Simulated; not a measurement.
# Element substitutions in As

Start from As in the A7 type structure (space group R-3m, No. 166; a = 3.761 Å, c = 10.734 Å (hexagonal axes); layered).

Each row replaces one element on all its sites; cell and atoms are relaxed.

All numbers come from plane-wave PAW DFT at the r2SCAN+rVV10 level (unnamed code 500 eV), no spin-orbit coupling.

| case | space group | shortest interatomic distance |
|---|---|---|
| base | R-3m (No. 166) | 2.517 Å |
| As → Si | Pm-3m (No. 221) | 2.524 Å |
| As → Rh | Pm-3m (No. 221) | 2.503 Å |
| As → Ni | Fm-3m (No. 225) | 2.451 Å |
| As → Ga | R-3m (No. 166) | 2.687 Å |

The magnetic state is the one reached from the starting moments; the real material's order can differ, and small cells can't hold many antiferromagnetic ones. Whether these cells are dynamically stable was not tested. As relaxed here, Si and Rh are hypothetical phases, not in the database extracts checked. Spin-polarised in the final run: Ni; the other runs are not. All four substituted cells left the A7 structure on relaxing: Si and Rh became simple cubic, Ni face-centred cubic, and Ga rhombohedral with one atom per primitive cell. Rh has a high density of states at the Fermi level and may be magnetic at this level. This is not the structure that Ga has at room temperature and ambient pressure.
